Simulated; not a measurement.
Consider the following.

End structure of NH2 on the 1x1 (110) surface of zinc-blende GaAs (cut with top plane As + Ga), one in a 2x1 cell, started at the site 'top Ga':

```xyz
23
Lattice="8.1256 0.0000 0.0000 0.0000 5.7457 0.0000 0.0000 0.0000 27.5000" Properties=species:S:1:pos:R:3 pbc="T T T"
As     0.0000     4.3789     9.4555
As     4.0628     4.3789     9.4555
Ga     2.0314     3.1768    10.1415
Ga     6.0942     3.1768    10.1415
As     2.0314     1.3033    11.7237
As     6.0942     1.3033    11.7237
Ga     0.0000    -0.1442    11.6457
Ga     4.0628    -0.1442    11.6457
As    -0.0019     4.2173    13.7382
As     4.0647     4.2173    13.7382
Ga     2.0314     2.7613    13.7586
Ga     6.0942     2.7429    13.7717
As     2.0314     1.3332    15.7576
As     6.0942     1.2616    15.7774
Ga     0.0409    -0.1786    15.8677
Ga     4.0219    -0.1786    15.8677
As     0.0290     4.3016    17.9886
As     4.0338     4.3016    17.9886
Ga     2.0314     2.8033    17.8091
Ga     6.0942     3.1700    17.3505
N      2.0314     1.5035    19.1889
H      2.8629     1.3992    19.7686
H      1.1999     1.3992    19.7686
```

Slab: 23 atoms, 8.6 Å thick at the start under the adsorbate (thin: gaps and levels are the slab's own); k 3x4x1, smearing 0.01 eV, dipole-corrected; single point; on the structure that PBE left under its start's symmetry; spin-polarised, ending with about 0.7 μB a cell, a value that depends on the mesh; orders that need a larger cell were not tried, no spin-orbit, no U, no dispersion correction. The slab shows no gap on its mesh. The program's check for a lower electronic state was not made.

A negative adsorption energy means that the adsorbate is more stable on the surface than in its reference.

Q: Estimate the adsorption energy against NH3(g) − ½ H2(g) at the same level that r2SCAN, at the PBE geometry and the start's symmetry run with an electronic-structure code returns for this input.

A: 0.80 eV

Q: Predict the change of the step from the bottom to the top vacuum level, against the clean slab from r2SCAN, at the PBE geometry and the start's symmetry.

A: -0.20 eV
